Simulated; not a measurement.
The reference is SnClF (space group Pnma, No. 62; a = 6.139 Å, b = 4.287 Å, c = 10.008 Å). Axes: x, y, z lie along a, b, c of the conventional cell.

Level of theory: plane-wave PAW DFT at the PBEsol level (unnamed code 420 eV), spin-orbit coupling left out, earlier PAW set.

Base values:

| Quantity | Result |
|---|---|
| Shortest interatomic distance | 2.257 Å |

It is then changed as follows: biaxial strain −2.69 %, plane normal [001], relaxed out of plane (Cartesian); in-plane vectors clamped, the third vector and the atoms free.

Question: Predict the new shortest interatomic distance.

Answer: The shortest interatomic distance increases by 0.0225 Å, from 2.257 Å to 2.279 Å.

Question: What does the calculation give for the in-plane stress after the change?

Answer: The mean in-plane stress (compression positive) comes out as +1.8 GPa.

Stability against distortions was not tested.
